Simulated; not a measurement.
```
CELL_PARAMETERS angstrom
      0.00000     4.26010     4.26406
      4.26406     0.00000     4.26406
      4.26406     4.26010     0.00000
ATOMIC_POSITIONS crystal
  Ti 0.00000 0.00000 0.00000
  Ti 0.00000 0.00000 0.50000
  Ti 0.00000 0.50000 0.00000
  Ti 0.00000 0.50000 0.50000
  Ti 0.50000 0.00000 0.00000
  Ti 0.50000 0.00000 0.50000
  Ti 0.50000 0.50000 0.00000
  Ti 0.50000 0.50000 0.50000
  O  0.25000 0.25000 0.25000
  N  0.25000 0.25000 0.75000
  O  0.25000 0.75000 0.25000
  N  0.25000 0.75000 0.75000
  N  0.75000 0.25000 0.25000
  O  0.75000 0.25000 0.75000
  N  0.75000 0.75000 0.25000
  O  0.75000 0.75000 0.75000
```

The numbers are results of PBE (plane waves to 420 eV, PAW), not measurements. Scalar-relativistic, without spin–orbit coupling; the runs are not spin-polarised. Its k-point mesh 5×5×5, Fermi–Dirac width 0.05 eV.

Q: Give the composition and order of this alloy cell, and its volume and bond lengths.

A: A 16-atom cell of Ti(N,O) started in the rock salt structure, site fractions N 0.500, O 0.500, short-range order -0.33 among the nearest mixed sites of the first mixed sublattice (0 is random, a negative value favours unlike neighbours), space group P4/mmm at the end, an ordered arrangement that its symmetry holds.
- volume per atom: 9.68 Å³
- O–Ti bonds (within 1.22 times the sum of covalent radii): 2.131 Å on average, from 2.130 to 2.132 (24)
- N–Ti bonds (within 1.22 times the sum of covalent radii): 2.131 Å on average, from 2.130 to 2.132 (24)
